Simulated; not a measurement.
# Mg2Ge: strain along the normal

Mg2Ge (antifluorite, Fm-3m, 20.703 Å³/atom at rest) under an equal strain ε in the (111) plane with the normal axis free, as in a coherent film. LDA in a plane-wave DFT program (PAW, default set), 420 eV, 13×13×13 Γ-centred mesh, Fermi-Dirac smearing 0.05 eV; ions are relaxed within the symmetry of each cell.

Here s stands for strain and y for normal strain.

```
strain (%)  normal strain (%)
----------  -----------------
-2.50                       ?
-1.25                    0.55
-0.83                    0.36
-0.42                    0.19
0.00                     0.00
0.42                    -0.18
0.83                    -0.35
1.25                    -0.52
```

Fit y of the 7 rows that show it with a straight line. Means: s 0, y 0.007. About the means, the sum of products is -2.0822 and the sum of squares of s is 4.8556; the slope is their ratio. Least squares gives y = 0.007 - 0.4288·s. Residuals (row less fit): 0.007, -0.003, 0.003, -0.007, -0.007, -0.001, 0.009; standard error 0.007 (degrees of freedom: 5). The slope, -0.43 ± 0.00, is the elastic response of the normal axis.

Q: Estimate the missing y (s = -2.50); what did the run itself give?

A: y = 0.007 - 0.4288 × (-2.50) = 1.079%. The calculation gives 1.13%, 0.051% above the prediction (3.1 % of the range of y in the table). The row lies outside the fitted rows, so this is an extrapolation. From the scatter of the fitted rows alone, a prediction at this place has a standard error of 0.011%, so the miss is 4.6 times that.

One order more, fitted to all 13 runs of the series, follows each within 0.01, so the miss is the next term of a smooth law. This level leaves no gap over 0.05 eV at strain -2.50, -1.25, 1.25, where the mesh may be coarse. Rows are the converged runs of the series near zero and its far end; series whose fitted rows scatter by over a few per cent of the range, as at a crossing or softening among them, aren't shown in this form. Most that stay on the fit to the last digits aren't either.
